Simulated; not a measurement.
Consider the following.

End structure of the (10-10) surface of wurtzite InN in its 1x1 cell (cut with top plane In + N, bottom plane In + N), outermost plane spacing 1.03 Å in the ideal cut:

```xyz
20
Lattice="3.5808 0.0000 0.0000 0.0000 5.7873 0.0000 0.0000 0.0000 29.5000" Properties=species:S:1:pos:R:3 pbc="T T T"
In     1.7904     5.9444     8.3127
N      1.7904     2.1964     8.0246
In     0.0000     2.8555     8.9698
N      0.0000     5.0357     9.0632
In     0.0000     5.7801    11.1862
N      0.0000     2.1739    11.1213
In     1.7904     2.8540    12.1435
N      1.7904     5.0516    12.1729
In     1.7904     5.7610    14.2504
N      1.7904     2.1641    14.2293
In     0.0000     2.8674    15.2496
N      0.0000     5.0577    15.2707
In     0.0000     5.7477    17.3565
N      0.0000     2.1580    17.3271
In     1.7904     2.8864    18.3138
N      1.7904     5.0676    18.3787
In     1.7904     5.7492    20.5302
N      1.7904     2.1421    20.4368
In     0.0000     3.0507    21.1873
N      0.0000     5.0900    21.4754
```

Model: 20-atom slab, In10N10, 13.4 Å thick at the start, 7x5x1 mesh, Fermi-Dirac 0.025 eV, dipole correction, all atoms relaxed; symmetry of the start imposed; no spin (no spin-polarised run to compare, though such a face may carry moments), no spin-orbit, no U. Its gap by band count is narrow, 0.17 eV on this mesh, and the smearing reaches across it.

Task: What is the computed surface energy (mean of both faces) (PBE)?

Result: 1.19 J/m²
